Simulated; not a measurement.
Consider the following.

```xyz
3
Lattice="0.0000 2.9883 2.9883 2.9883 0.0000 2.9883 2.9883 2.9883 0.0000" Properties=species:S:1:pos:R:3 pbc="T T T"
Si     0.0000     0.0000     0.0000
Mg     1.4942     1.4942     1.4942
Mg     4.4825     4.4825     4.4825
```

A single point on Mg2Si with a change (isotropic strain −5.70 %), its geometry relaxed with r2SCAN.

Calculations: Kohn–Sham DFT with the HSE06 functional, run with PAW and 420 eV plane waves, with spin-orbit coupling. k-mesh 6×6×6 (Γ-centred); smearing 0.01 eV (Fermi–Dirac).

Task: Predict the valence-band top at Γ and band gap.

Result: The valence-band top at Γ (three highest Kramers pairs, from the VBM) is 0.00, 0.00, -0.04 eV and the band gap is 0.32 eV.

Single points use the geometry relaxed with r2SCAN. HSE06 gaps are upper bounds (no full band path). No phonon test of stability was made. The cell was made from Mg₂Si (space group Fm-3m, No. 225) by this change: isotropic strain −5.70 %.
